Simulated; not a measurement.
Take MgSe in the rock salt structure (space group Fm-3m, No. 225; a = 5.508 Å) as the base. Axes: x, y, z lie along the cube axes.

Method: PBE (PAW; 420 eV plane waves; no SOC).

Now apply this change: uniaxial strain ε_zz = −3.00 %, all other strain components held at zero; the atoms relax in the strained cell.

Question: Predict the stress tensor and what it implies for the stiffness.

Answer: Stress of the strained cell less that of the base (GPa, compression positive):
```
   1.09    0.00    0.00
   0.00    1.09    0.00
   0.00    0.00    4.10
```

Then −Δσ_ii/ε with ε = -0.0300 gives secant stiffness values (nonlinear terms included at this strain): C33 ≈ 137 GPa, C13 ≈ 36 GPa and C23 ≈ 36 GPa.

As a check, the harmonic strain energy −½ V₀ Δσ:ε is 8.0 meV/atom; the computed energy rise is 7.6 meV/atom.

Stability against distortions was not tested.
